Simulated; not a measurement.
The reference is Ru in the hcp (Mg type) structure (space group P6_3/mmc, No. 194; a = 2.722 Å, c = 4.294 Å; relaxed with 0.1 eV smearing). Axes: x lies along a and z along c of the hexagonal cell.

The values are results of PBE (plane waves to 420 eV, PAW, spin-orbit coupling left out), not measurements.

It is then changed as follows: uniaxial strain ε_xx = +0.50 %, all other strain components held at zero; the atoms relax in the strained cell.

Task: Estimate the effect on the stress.

Result: The stress (xx, yy, zz, yz, xz, xy; compression positive) amounts to (-2.7, -0.9, -0.8, 0.0, 0.0, 0.0) GPa.

Task: What happens to the energy relative to the base?

Result: The energy increases by 0.6 meV/atom.

No phonon test of stability was made. The final runs are not spin-polarised.

The program is a first-principles code.
